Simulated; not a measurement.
For ZrSiO4 (I4₁/amd, No. 141), LDA (plane waves, PAW) gives:

| Item | Value |
|---|---|
| electronic dielectric constant ε∞ | 4.16 |
| Voigt–Reuss–Hill shear modulus | 107 GPa |

Task: What does PBE (plane waves, PAW) give for the same quantities?

Result: 
- high-frequency dielectric constant: 4.17 (hardly moves)
- Voigt–Reuss–Hill shear modulus: 96.8 GPa (falls by 9.5 %)

Changes are worked out from the printed values.

Unless a cell is named, each level is at its own relaxed cell (LDA 10.65, PBE 11.19 Å³/atom).

The program's density-functional and Hartree–Fock values are scalar-relativistic unless marked +SOC, with PAW data made under PBE.
